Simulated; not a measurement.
Consider SnTe in the rock salt structure (space group Fm-3m, No. 225; a = 6.4093 Å). Axes: x, y, z lie along the cube axes.

Computed with plane-wave PAW DFT at the PBE level (unnamed code 420 eV), without spin-orbit coupling.

Strains are applied to the cell and any free atomic positions relax; under biaxial strain the out-of-plane vector relaxes too.

One change was made to it. Results:

The band gap becomes zero (base: 0.05 eV); the shortest interatomic distance grows by 0.014 Å (3.205 Å → 3.219 Å); the energy goes up by 2.0 meV/atom; the pressure (mean of the normal stresses, compression positive) goes from zero to -0.5 GPa.

What was done to the base?
A) biaxial strain +2.50 %, plane normal [111], relaxed out of plane
B) biaxial strain +2.08 %, plane normal [111], relaxed out of plane
C) biaxial strain +1.25 %, plane normal [111], relaxed out of plane
D) biaxial strain −0.42 %, plane normal [111], relaxed out of plane

C, biaxial strain +1.25 %, plane normal [111], relaxed out of plane. For comparison, the energy relative to the base in the other runs: biaxial strain −0.42 %, plane normal [111], relaxed out of plane gives +0.2 meV/atom; biaxial strain +2.50 %, plane normal [111], relaxed out of plane gives +7.8 meV/atom; biaxial strain +2.08 %, plane normal [111], relaxed out of plane gives +5.5 meV/atom.

With Te present, leaving out spin-orbit coupling can change the band edges. Whether these cells are dynamically stable was not tested. The final runs are not spin-polarised. A zero or small gap of SnTe can be the functional's error rather than a property of the material.
